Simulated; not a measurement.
Starting geometry of a relaxation of a model of amorphous Si$_{24}$O$_{50}$Hf, as a machine-learned potential (CHGNet) left it. It is a model cell: composition and starting density were chosen by hand, and all elements were melted together.

```
CELL_PARAMETERS angstrom
     10.40485     0.00000     0.00000
      0.00000    10.40485     0.00000
      0.00000     0.00000    10.40485
ATOMIC_POSITIONS crystal
  Si 0.31814 0.02133 0.77926
  Si 0.49207 0.43349 0.24291
  Si 0.51855 0.10162 0.57501
  Si 0.89992 0.94570 0.22776
  Si 0.15566 0.07119 0.28226
  Si 0.05986 0.61566 0.57530
  Si 0.21749 0.28092 0.89946
  Si 0.66314 0.93511 0.38623
  Si 0.87173 0.79396 0.44914
  Si 0.68646 0.25077 0.73957
  Si 0.13292 0.10390 0.57877
  Si 0.22517 0.38350 0.62390
  Si 0.48377 0.51428 0.52328
  Si 0.68818 0.53878 0.75707
  Si 0.55615 0.63698 0.01801
  Si 0.04063 0.63006 0.88269
  Si 0.69574 0.89405 0.03203
  Si 0.31808 0.74208 0.55167
  Si 0.31286 0.74635 0.86242
  Si 0.83197 0.78807 0.82384
  Si 0.88182 0.01988 0.66505
  Si 0.22513 0.34851 0.17165
  Si 0.98968 0.36402 0.02706
  Si 0.39250 0.97351 0.37367
  O  0.07824 0.40494 0.15359
  O  0.28266 0.97920 0.26203
  O  0.42801 0.68156 0.94225
  O  0.62083 0.24617 0.88197
  O  0.10736 0.46662 0.55943
  O  0.31660 0.90241 0.88061
  O  0.34971 0.88091 0.49121
  O  0.58058 0.54062 0.64328
  O  0.28955 0.33723 0.02723
  O  0.62361 0.76395 0.08330
  O  0.04131 0.63686 0.72716
  O  0.20293 0.00090 0.67432
  O  0.29205 0.15086 0.86101
  O  0.11850 0.05451 0.43276
  O  0.45426 0.03510 0.70236
  O  0.52621 0.54825 0.14199
  O  0.54569 0.45563 0.39036
  O  0.99510 0.49119 0.93547
  O  0.18278 0.68200 0.92354
  O  0.36515 0.42790 0.57566
  O  0.33359 0.42665 0.25326
  O  0.84195 0.90103 0.09098
  O  0.57979 0.23890 0.62255
  O  0.52726 0.92657 0.30788
  O  0.42215 0.65115 0.48073
  O  0.92628 0.65807 0.50387
  O  0.16977 0.70892 0.51464
  O  0.33143 0.72487 0.70749
  O  0.94841 0.82424 0.31487
  O  0.63362 0.00810 0.52206
  O  0.20924 0.23767 0.57600
  O  0.70506 0.86226 0.87850
  O  0.84776 0.30715 0.06072
  O  0.91729 0.90849 0.76916
  O  0.63571 0.03583 0.05762
  O  0.87999 0.92480 0.53798
  O  0.77190 0.11786 0.72252
  O  0.92701 0.72564 0.93166
  O  0.77866 0.66747 0.73438
  O  0.99178 0.12721 0.63871
  O  0.56139 0.30549 0.18241
  O  0.20385 0.21290 0.24439
  O  0.63747 0.55473 0.90758
  O  0.06826 0.25321 0.94358
  O  0.75640 0.39473 0.73695
  O  0.22211 0.38576 0.78190
  O  0.02530 0.03647 0.20158
  O  0.42028 0.11162 0.45023
  O  0.77604 0.01373 0.30445
  O  0.71707 0.78872 0.41473
  Hf 0.67411 0.22154 0.05834
```

These are PBE, scalar-relativistic without spin-orbit coupling (plane waves to 420 eV, PAW) values and carry that method's errors. Sampling: the zone centre alone; Fermi-Dirac width 0.02 eV; no spin polarisation. The cell may change its shape at fixed volume.

Bonds are counted up to Si-Si 2.60 Å, Si-O 1.90 Å, Si-Hf 2.89 Å, O-O 1.58 Å, O-Hf 2.65 Å, Hf-Hf 3.34 Å. Two cations that share two anions don't count as bonded, nor two that share one unless they lie closer than Si-Si 2.38 Å, Si-Hf 2.81 Å, Hf-Hf 3.25 Å.

Task: What does the relaxation do?

Result: The energy falls by 4 meV/atom in 9 steps, and the largest force component goes from 0.19 to 0.014 eV/Å. Self-consistency was reached. Stress components of up to 0.7 GPa stay. Mean coordination at one set of cut-offs (metal atoms count anions alone where O, N, F or Cl are present): Si 4.00 to 4.00, O 2.00 to 2.00, Hf 4.00 to 4.00.

Task: How do the atoms move (Å, apart from the cell's own change and a common shift)?

Result: 
```json
[
 {"atom": "O35", "dx": "-0.07", "dy": "-0.24", "dz": "0.03"},
 {"atom": "O66", "dx": "0.10", "dy": "-0.15", "dz": "-0.15"},
 {"atom": "O42", "dx": "-0.03", "dy": "0.05", "dz": "0.22"},
 {"atom": "O71", "dx": "0.10", "dy": "-0.20", "dz": "-0.02"},
 {"atom": "O67", "dx": "-0.11", "dy": "0.15", "dz": "-0.12"},
 {"atom": "O61", "dx": "0.11", "dy": "0.17", "dz": "-0.09"},
 {"atom": "O32", "dx": "0.03", "dy": "0.15", "dz": "-0.14"},
 {"atom": "O58", "dx": "-0.01", "dy": "0.18", "dz": "0.10"},
 {"atom": "Si14", "dx": "-0.05", "dy": "0.16", "dz": "-0.11"},
 {"atom": "O63", "dx": "-0.01", "dy": "0.18", "dz": "-0.09"},
 {"atom": "O69", "dx": "-0.03", "dy": "0.18", "dz": "-0.07"},
 {"atom": "Si5", "dx": "0.10", "dy": "-0.15", "dz": "-0.06"},
 {"atom": "O25", "dx": "0.00", "dy": "-0.13", "dz": "0.13"},
 {"atom": "O73", "dx": "0.10", "dy": "-0.08", "dz": "0.11"},
 {"atom": "O55", "dx": "0.14", "dy": "-0.05", "dz": "-0.08"},
 {"atom": "O34", "dx": "-0.15", "dy": "0.05", "dz": "0.03"},
 {"atom": "O48", "dx": "0.10", "dy": "-0.10", "dz": "0.06"},
 {"atom": "O72", "dx": "0.15", "dy": "0.00", "dz": "-0.05"},
 {"atom": "O33", "dx": "-0.09", "dy": "0.11", "dz": "-0.06"},
 {"atom": "O26", "dx": "0.12", "dy": "-0.09", "dz": "-0.01"},
 {"atom": "O74", "dx": "0.01", "dy": "-0.09", "dz": "0.12"},
 {"atom": "Si8", "dx": "0.07", "dy": "-0.08", "dz": "0.10"},
 {"atom": "O38", "dx": "0.08", "dy": "-0.11", "dz": "-0.05"},
 {"atom": "O46", "dx": "-0.05", "dy": "-0.09", "dz": "0.09"},
 {"atom": "Si15", "dx": "-0.12", "dy": "0.04", "dz": "-0.06"},
 {"atom": "O29", "dx": "0.08", "dy": "-0.06", "dz": "-0.10"},
 {"atom": "O27", "dx": "-0.14", "dy": "0.01", "dz": "0.03"},
 {"atom": "O53", "dx": "-0.03", "dy": "-0.12", "dz": "0.06"},
 {"atom": "Si4", "dx": "0.03", "dy": "-0.12", "dz": "0.06"},
 {"atom": "O40", "dx": "-0.05", "dy": "-0.05", "dz": "-0.11"},
 {"atom": "O70", "dx": "-0.12", "dy": "0.01", "dz": "-0.06"},
 {"atom": "O64", "dx": "0.11", "dy": "0.03", "dz": "-0.07"},
 {"atom": "Si9", "dx": "0.00", "dy": "-0.10", "dz": "0.09"},
 {"atom": "O59", "dx": "0.06", "dy": "0.03", "dz": "0.11"},
 {"atom": "Si10", "dx": "0.06", "dy": "0.11", "dz": "-0.05"},
 {"atom": "O57", "dx": "-0.01", "dy": "-0.03", "dz": "0.12"},
 {"atom": "O49", "dx": "-0.11", "dy": "0.01", "dz": "-0.06"},
 {"atom": "O37", "dx": "-0.11", "dy": "0.05", "dz": "-0.03"},
 {"atom": "O43", "dx": "-0.08", "dy": "0.08", "dz": "-0.03"},
 {"atom": "O65", "dx": "-0.11", "dy": "-0.03", "dz": "-0.02"},
 {"atom": "Si23", "dx": "-0.01", "dy": "-0.03", "dz": "0.11"},
 {"atom": "Si11", "dx": "0.08", "dy": "-0.06", "dz": "-0.06"},
 {"atom": "Si24", "dx": "0.10", "dy": "-0.05", "dz": "-0.02"},
 {"atom": "O50", "dx": "0.01", "dy": "-0.11", "dz": "0.04"},
 {"atom": "Si7", "dx": "-0.10", "dy": "0.04", "dz": "-0.03"},
 {"atom": "Si20", "dx": "0.01", "dy": "0.11", "dz": "0.03"},
 {"atom": "O39", "dx": "-0.04", "dy": "0.10", "dz": "-0.01"},
 {"atom": "O41", "dx": "-0.05", "dy": "0.07", "dz": "-0.07"},
 {"atom": "O60", "dx": "0.03", "dy": "-0.06", "dz": "0.08"},
 {"atom": "O51", "dx": "-0.05", "dy": "0.03", "dz": "0.09"},
 {"atom": "O47", "dx": "0.08", "dy": "0.05", "dz": "-0.04"},
 {"atom": "O28", "dx": "0.09", "dy": "0.05", "dz": "-0.03"},
 {"atom": "O54", "dx": "0.03", "dy": "-0.04", "dz": "0.09"},
 {"atom": "Si21", "dx": "0.05", "dy": "0.08", "dz": "0.01"},
 {"atom": "Si6", "dx": "-0.01", "dy": "-0.09", "dz": "0.01"},
 {"atom": "Si13", "dx": "-0.03", "dy": "0.07", "dz": "-0.06"},
 {"atom": "O44", "dx": "0.05", "dy": "0.02", "dz": "0.08"},
 {"atom": "O56", "dx": "0.02", "dy": "0.04", "dz": "0.08"},
 {"atom": "Si17", "dx": "-0.02", "dy": "0.01", "dz": "0.08"},
 {"atom": "Si2", "dx": "-0.07", "dy": "0.00", "dz": "-0.05"},
 {"atom": "O68", "dx": "-0.07", "dy": "0.01", "dz": "0.01"},
 {"atom": "O62", "dx": "-0.03", "dy": "0.02", "dz": "-0.06"},
 {"atom": "Hf75", "dx": "-0.03", "dy": "0.06", "dz": "0.00"},
 {"atom": "Si16", "dx": "-0.06", "dy": "-0.02", "dz": "0.02"},
 {"atom": "Si1", "dx": "-0.04", "dy": "0.04", "dz": "-0.02"},
 {"atom": "O36", "dx": "0.00", "dy": "-0.05", "dz": "-0.03"},
 {"atom": "Si22", "dx": "-0.01", "dy": "-0.05", "dz": "-0.02"},
 {"atom": "O30", "dx": "0.00", "dy": "0.06", "dz": "-0.01"},
 {"atom": "Si19", "dx": "-0.04", "dy": "0.03", "dz": "0.00"},
 {"atom": "Si3", "dx": "0.05", "dy": "0.02", "dz": "-0.01"},
 {"atom": "Si12", "dx": "0.02", "dy": "-0.02", "dz": "-0.05"},
 {"atom": "O45", "dx": "-0.04", "dy": "-0.02", "dz": "0.01"},
 {"atom": "Si18", "dx": "-0.04", "dy": "0.01", "dz": "0.01"},
 {"atom": "O31", "dx": "0.01", "dy": "0.02", "dz": "0.02"},
 {"atom": "O52", "dx": "0.01", "dy": "-0.01", "dz": "0.00"}
]
```
